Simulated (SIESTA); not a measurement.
## A self-consistent single point of Rb₃ClO (Pnma, 20 atoms in the cell) with SIESTA

Level of theory: GGA PBEsol, numerical atomic orbitals DZP, PseudoDojo PBEsol standard norm-conserving potentials (rewritten from UPF to PSML) (SIESTA).

This input was run:

```
# files in the folder: Rb.psml Cl.psml O.psml (PseudoDojo PBEsol standard)
SystemName  Rb3ClO
SystemLabel Rb3ClO

NumberOfAtoms                20
NumberOfSpecies              3
%block ChemicalSpeciesLabel
  1 37 Rb
  2 17 Cl
  3 8 O
%endblock ChemicalSpeciesLabel
LatticeConstant              1.0 Bohr
%block LatticeVectors
    16.466544327    0.000000000    0.000000000
     0.000000000    8.166356961    0.000000000
     0.000000000    0.000000000   29.708006460
%endblock LatticeVectors
AtomicCoordinatesFormat      Ang
%block AtomicCoordinatesAndAtomicSpecies
     0.208867868    1.080362500    9.363937312  1
     8.504852132    3.241087500    6.356862688  1
     4.147992132    3.241087500    1.503537312  1
     4.565727868    1.080362500   14.217262688  1
     1.472357268    1.080362500    0.029240688  1
     7.241362732    3.241087500   15.691559312  1
     2.884502732    3.241087500    7.889640688  1
     5.829217268    1.080362500    7.831159312  1
     1.738125728    3.241087500   12.419903624  1
     6.975594272    1.080362500    3.300896376  1
     2.618734272    1.080362500    4.559503624  1
     6.094985728    3.241087500   11.161296376  1
     0.778658019    3.241087500    2.733847120  2
     7.935061981    1.080362500   12.986952880  2
     3.578201981    1.080362500   10.594247120  2
     5.135518019    3.241087500    5.126552880  2
     1.501635368    1.080362500    6.891369888  3
     7.212084632    3.241087500    8.829430112  3
     2.855224632    3.241087500   14.751769888  3
     5.858495368    1.080362500    0.969030112  3
%endblock AtomicCoordinatesAndAtomicSpecies

XC.functional                GGA
XC.authors                   PBEsol
PAO.BasisSize                DZP
PAO.EnergyShift              0.01 Ry
MeshCutoff                   300 Ry
%block kgrid.MonkhorstPack
    3   0   0  0.5
    0   5   0  0.5
    0   0   2  0.5
%endblock kgrid.MonkhorstPack
OccupationFunction           FD
ElectronicTemperature        0.02 eV

MaxSCFIterations             150
SCF.Mixer.Method             Pulay
SCF.Mixer.Weight             0.25
SCF.Mixer.History            8
SCF.DM.Tolerance             1.0E-04
Diag.ParallelOverK           true
WriteForces                  true
Charge.Mulliken              end
```

Output, abridged:

```
reinit: Reading from file input.fdf

reinit: System Name: Rb3ClO
reinit: System Label: Rb3ClO

coor:   Atomic-coordinates input format  =     Cartesian coordinates
coor:                                          (in Angstroms)

siesta: Atomic coordinates (Bohr) and species
siesta:      0.39470   2.04159  17.69528  1        1
siesta:     16.07184   6.12477  12.01273  1        2
siesta:      7.83857   6.12477   2.84127  1        3
siesta:      8.62798   2.04159  26.86673  1        4
siesta:      2.78235   2.04159   0.05526  1        5
siesta:     13.68419   6.12477  29.65275  1        6
siesta:      5.45092   6.12477  14.90926  1        7
siesta:     11.01562   2.04159  14.79875  1        8
siesta:      3.28458   6.12477  23.47022  1        9
siesta:     13.18196   2.04159   6.23779  1       10
siesta:      4.94869   2.04159   8.61621  1       11
siesta:     11.51785   6.12477  21.09179  1       12
siesta:      1.47145   6.12477   5.16622  2       13
siesta:     14.99509   2.04159  24.54178  2       14
siesta:      6.76182   2.04159  20.02023  2       15
siesta:      9.70472   6.12477   9.68778  2       16
siesta:      2.83768   2.04159  13.02280  3       17
siesta:     13.62886   6.12477  16.68520  3       18
siesta:      5.39559   6.12477  27.87680  3       19
siesta:     11.07095   2.04159   1.83120  3       20

siesta: System type = bulk

initatomlists: Number of atoms, orbitals, and projectors:     20   212   340

siesta: ******************** Simulation parameters ****************************
redata: Spin configuration                          = none
redata: Time-Reversal Symmetry                      = T
redata: Number of Atomic Species                    =        3
redata: Mesh Cutoff                                 =   300.0000 Ry
redata: Net charge of the system                    =     0.0000 |e|
redata: Min. number of SCF Iter                     =        0
   [... lines left out ...]
diag: Parallel distribution                         =     1 x     1
diag: Used triangular part                          = Lower
diag: Absolute tolerance                            =  0.100E-15
diag: Orthogonalization factor                      =  0.100E-05
diag: Memory factor                                 =  1.0000

superc: Internal auxiliary supercell:     5 x     5 x     3  =      75
superc: Number of atoms, orbitals, and projectors:   1500  15900  25500

                        Single-point calculation

superc: Internal auxiliary supercell:     5 x     5 x     3  =      75
superc: Number of atoms, orbitals, and projectors:   1500  15900  25500

outcell: Unit cell vectors (Ang):
        8.713720    0.000000    0.000000
        0.000000    4.321450    0.000000
        0.000000    0.000000   15.720800

outcell: Cell vector modules (Ang)   :    8.713720    4.321450   15.720800
outcell: Cell angles (23,13,12) (deg):     90.0000     90.0000     90.0000
outcell: Cell volume (Ang**3)        :    591.9810
new_DM -- step:     1
Initializing Density Matrix...

Attempting to read DM from file... Failed...
DM filled with atomic data:

InitMesh: MESH = 96 x 48 x 180 = 829440
InitMesh: Mesh cutoff (required, used) =   300.000   335.457 Ry

stepf: Fermi-Dirac step function
        iscf     Eharris(eV)        E_KS(eV)     FreeEng(eV)     dDmax    Ef(eV) dHmax(eV)
   scf:    1   -12273.048108   -12369.189056   -12369.189056  0.994324 -4.264714 22.644621
   scf:    2   -12418.959449   -12401.372553   -12401.372553  0.502837 -3.989336  5.228893
   scf:    3   -12399.426628   -12402.951926   -12402.951926  0.189227 -3.374284  3.662726
   scf:    4   -12400.051351   -12403.172836   -12403.172836  0.161527 -3.771979  3.428737
   scf:    5   -12404.732237   -12404.101115   -12404.101115  0.117094 -3.630020  1.369550
   scf:    6   -12403.998128   -12404.215019   -12404.215019  0.055313 -3.458640  0.793274
   scf:    7   -12404.223515   -12404.260117   -12404.260118  0.021866 -3.541481  0.288936
   scf:    8   -12404.269818   -12404.265870   -12404.265870  0.004531 -3.528086  0.129375
   scf:    9   -12404.267018   -12404.266478   -12404.266478  0.001174 -3.525247  0.099595
   scf:   10   -12404.267627   -12404.267296   -12404.267296  0.001819 -3.518832  0.016313
   scf:   11   -12404.267327   -12404.267319   -12404.267319  0.000403 -3.517604  0.001691
   scf:   12   -12404.267319   -12404.267319   -12404.267319  0.000084 -3.517442  0.000306
SCF Convergence by DM+H criterion
max |DM_out - DM_in|         :     0.0000839513
max |H_out - H_in|      (eV) :     0.0003059830
SCF cycle converged after 12 iterations

Using DM_out to compute the final energy and forces

siesta: E_KS(eV) =           -12404.2673

siesta: E_KS - E_eggbox =    -12404.2673

siesta: Atomic forces (eV/Ang):
     1   -0.004517   -0.000000   -0.007723
     2    0.004517   -0.000000    0.007723
     3    0.004517   -0.000000   -0.007723
   [... 17 lines left out ...]
   Tot    0.000000    0.000000   -0.000000
   Max    0.150548
   Res    0.073806    sqrt( Sum f_i^2 / 3N )
   Max    0.150548    constrained

Stress tensor Voigt[x,y,z,yz,xz,xy] (kbar):       -7.92       -9.82       -7.94        0.00        0.00        0.00
(Free)E + p*V (eV/cell)   -12401.1056
Target enthalpy (eV/cell)   -12404.2673

siesta: Program's energy decomposition (eV):
siesta: Ebs     =     -2528.033601
siesta: Eions   =     14987.160730
siesta: Ena     =      1940.892128
siesta: Ekin    =      4193.065748
siesta: Enl     =      -393.626735
siesta: Eso     =         0.000000
siesta: Edftu   =         0.000000
siesta: DEna    =        62.034238
siesta: DUscf   =        11.624464
siesta: DUext   =         0.000000
siesta: Ex      =     -2971.896012
siesta: Ec      =      -259.200420
siesta: Exc     =     -3231.096432
siesta: Eharris =    -12404.267319
siesta: Etot    =    -12404.267319
siesta: FreeEng =    -12404.267319

siesta: Atomic forces (eV/Ang):
siesta:      1   -0.004517   -0.000000   -0.007723
siesta:      2    0.004517   -0.000000    0.007723
siesta:      3    0.004517   -0.000000   -0.007723
siesta:      4   -0.004517   -0.000000    0.007723
siesta:      5   -0.054202    0.000000    0.096739
siesta:      6    0.054202   -0.000000   -0.096739
siesta:      7    0.054202   -0.000000    0.096739
siesta:      8   -0.054202   -0.000000   -0.096739
siesta:      9   -0.136431    0.000000   -0.150547
siesta:     10    0.136431   -0.000000    0.150547
siesta:     11    0.136431    0.000000   -0.150548
siesta:     12   -0.136431    0.000000    0.150548
siesta:     13    0.018072    0.000000    0.052736
   [... lines left out ...]
siesta: Cell volume =        591.980956 Ang**3
siesta:           8.55718403          8.46235953  kBar
   [... lines left out ...]
               3Pdxy   3Pdyz   3Pdz2   3Pdxz   3Pdx2-y2
  17  6.822   1.841  -0.030   2.129   2.056   1.958  -0.420  -0.387  -0.331
              0.002   0.001   0.001   0.001   0.001
  18  6.822   1.841  -0.030   2.129   2.056   1.958  -0.420  -0.387  -0.331
              0.002   0.001   0.001   0.001   0.001
  19  6.822   1.841  -0.030   2.129   2.056   1.958  -0.420  -0.387  -0.331
              0.002   0.001   0.001   0.001   0.001
  20  6.822   1.841  -0.030   2.129   2.056   1.958  -0.420  -0.387  -0.331
              0.002   0.001   0.001   0.001   0.001

mulliken: Qtot =      160.000

Mulliken Atomic Populations:
Atom #   charge [q] valence [e]  Species
     1     0.380773    8.619227  Rb
     2     0.380773    8.619227  Rb
     3     0.380773    8.619227  Rb
     4     0.380773    8.619227  Rb
     5     0.313525    8.686475  Rb
     6     0.313525    8.686475  Rb
     7     0.313525    8.686475  Rb
     8     0.313525    8.686475  Rb
     9     0.298672    8.701328  Rb
    10     0.298672    8.701328  Rb
    11     0.298672    8.701328  Rb
    12     0.298672    8.701328  Rb
    13    -0.170676    7.170676  Cl
    14    -0.170676    7.170676  Cl
    15    -0.170676    7.170676  Cl
    16    -0.170676    7.170676  Cl
    17    -0.822295    6.822295  O
    18    -0.822295    6.822295  O
    19    -0.822295    6.822295  O
    20    -0.822295    6.822295  O
 Total    -0.000000
```

The run converged in 12 iterations.

The starting cell comes from a database of computed structures (which also holds hypothetical and non-ambient phases and stackings), without a prior relaxation at this level. Values carry the incompleteness of an atom-centred basis.

Cost on one core of a shared machine: roughly 84 s.
